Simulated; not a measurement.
Start from InAgTe2 in the chalcopyrite structure (space group I-42d, No. 122; a = 6.569 Å, c = 13.003 Å). Axes: x, y, z lie along a, b, c of the conventional cell.

The values are results of PBE (plane waves to 420 eV, PAW, spin-orbit coupling left out), not measurements.

Strains are applied to the cell and any free atomic positions relax; under biaxial strain the out-of-plane vector relaxes too.

One change was made to it. Results:

The shortest interatomic distance drops by 0.0125 bohr (5.317 bohr → 5.304 bohr); the energy grows by 3.9 meV/atom.

Problem. What was done to the base?
(A) biaxial strain +2.41 %, plane normal [001], relaxed out of plane
(B) uniaxial strain ε_xx = +1.55 %
(C) uniaxial strain ε_yy = −5.48 %
(D) tensor shear ε_xy = +2.18 %
(E) uniaxial strain ε_zz = +0.46 %

Solution. D, tensor shear ε_xy = +2.18 %. For comparison, the shortest interatomic distance in the other runs: biaxial strain +2.41 %, plane normal [001], relaxed out of plane gives 5.361 bohr; uniaxial strain ε_zz = +0.46 % gives 5.325 bohr; uniaxial strain ε_xx = +1.55 % gives 5.349 bohr; uniaxial strain ε_yy = −5.48 % gives 5.205 bohr.

Whether these cells are dynamically stable was not tested. All final runs are without spin polarisation.

The program is a quantum-chemistry and plane-wave code.
